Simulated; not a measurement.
```yaml
crystal:
  lattice:
    - [4.10695, 0.00000, 0.00000]
    - [0.00000, 4.10695, 0.00000]
    - [0.00000, 0.00000, 32.61652]
  atoms:
    - { symbol: Sr, position: [0.00000, 0.00000, 0.06139] }
    - { symbol: O, position: [0.50000, 0.50000, 0.06506] }
    - { symbol: Sn, position: [0.50000, 0.50000, 0.12741] }
    - { symbol: O, position: [0.50000, 0.00000, 0.12972] }
    - { symbol: O, position: [0.00000, 0.50000, 0.12972] }
    - { symbol: Sr, position: [0.00000, 0.00000, 0.18962] }
    - { symbol: O, position: [0.50000, 0.50000, 0.19085] }
    - { symbol: Sn, position: [0.50000, 0.50000, 0.25367] }
    - { symbol: O, position: [0.50000, 0.00000, 0.25367] }
    - { symbol: O, position: [0.00000, 0.50000, 0.25367] }
    - { symbol: Sr, position: [0.00000, 0.00000, 0.31773] }
    - { symbol: O, position: [0.50000, 0.50000, 0.31650] }
    - { symbol: Sn, position: [0.50000, 0.50000, 0.37994] }
    - { symbol: O, position: [0.50000, 0.00000, 0.37762] }
    - { symbol: O, position: [0.00000, 0.50000, 0.37762] }
    - { symbol: Sr, position: [0.00000, 0.00000, 0.44595] }
    - { symbol: O, position: [0.50000, 0.50000, 0.44229] }
    - { symbol: Sn, position: [0.50000, 0.50000, 0.50694] }
    - { symbol: O, position: [0.50000, 0.00000, 0.50104] }
    - { symbol: O, position: [0.00000, 0.50000, 0.50104] }
    - { symbol: K, position: [0.00000, 0.00000, 0.56816] }
    - { symbol: O, position: [0.50000, 0.50000, 0.57088] }
    - { symbol: Ta, position: [0.50000, 0.50000, 0.63047] }
    - { symbol: O, position: [0.50000, 0.00000, 0.63158] }
    - { symbol: O, position: [0.00000, 0.50000, 0.63158] }
    - { symbol: K, position: [0.00000, 0.00000, 0.69224] }
    - { symbol: O, position: [0.50000, 0.50000, 0.69267] }
    - { symbol: Ta, position: [0.50000, 0.50000, 0.75367] }
    - { symbol: O, position: [0.50000, 0.00000, 0.75367] }
    - { symbol: O, position: [0.00000, 0.50000, 0.75367] }
    - { symbol: K, position: [0.00000, 0.00000, 0.81511] }
    - { symbol: O, position: [0.50000, 0.50000, 0.81468] }
    - { symbol: Ta, position: [0.50000, 0.50000, 0.87687] }
    - { symbol: O, position: [0.50000, 0.00000, 0.87576] }
    - { symbol: O, position: [0.00000, 0.50000, 0.87576] }
    - { symbol: K, position: [0.00000, 0.00000, 0.93919] }
    - { symbol: O, position: [0.50000, 0.50000, 0.93647] }
    - { symbol: Sn, position: [0.50000, 0.50000, 0.00041] }
    - { symbol: O, position: [0.50000, 0.00000, 0.00631] }
    - { symbol: O, position: [0.00000, 0.50000, 0.00631] }
```

The numbers are results of PBE (plane waves to 420 eV, PAW), not measurements. Scalar-relativistic, without spin–orbit coupling; the runs are not spin-polarised. Its k-point mesh 9×9×1, Fermi–Dirac width 0.05 eV.

Problem. This cell holds two materials in layers. Name them, and give its gap.

Solution. A (001) superlattice of 4 unit cells of SrSnO3 and 4 of KTaO3 (both in the cubic perovskite type), in-plane lattice that of SrSnO3; the last plane of KTaO3 is replaced by that of SrSnO3, so both interfaces are alike; the cell holds Sr4O24Sn5K4Ta3 (SrSnO3 held in this type, which need not be the stable form; untilted and non-polar, as the cell's symmetry holds it, where a distortion can lie lower).
* **strain of bulk KTaO3 held on this lattice, in plane and along the normal**: +2.05 %, then -0.71 %
* **PBE gap of the superlattice by band count**: none or nearly none, so that it is metallic at this level
* **band offsets**: not given, since the middle of a layer isn't like its bulk (the averaged potential bends, or planes rumple or pair)
